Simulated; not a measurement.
Take Mg₂Ge in the anti-fluorite structure (space group Fm-3m, No. 225) as the base.

```yaml
crystal:
  lattice:
    - [0.00000, 3.21062, 3.21062]
    - [3.21062, 0.00000, 3.21062]
    - [3.21062, 3.21062, 0.00000]
  atoms:
    - { symbol: Mg, position: [0.25000, 0.25000, 0.25000] }
    - { symbol: Mg, position: [0.75000, 0.75000, 0.75000] }
    - { symbol: Ge, position: [0.00000, 0.00000, 0.00000] }
```

Cartesian axes are those of the cell as printed.

Calculations: PBE (PAW, no SOC).

For the base:

The smallest direct gap is 0.95 eV.

Perturbation: compressive biaxial strain of 0.42 % in the plane normal to [111], as in epitaxy on a mismatched substrate; the out-of-plane cell vector and the atoms relax.

Problem. Predict the new smallest direct gap and in-plane stress.

Solution. The smallest direct gap grows by 0.02 eV (0.95 eV → 0.97 eV); the mean in-plane stress (compression positive) is +0.5 GPa.

Stability against distortions was not tested. A zero or small gap of Mg2Ge can be the functional's error rather than a property of the material.
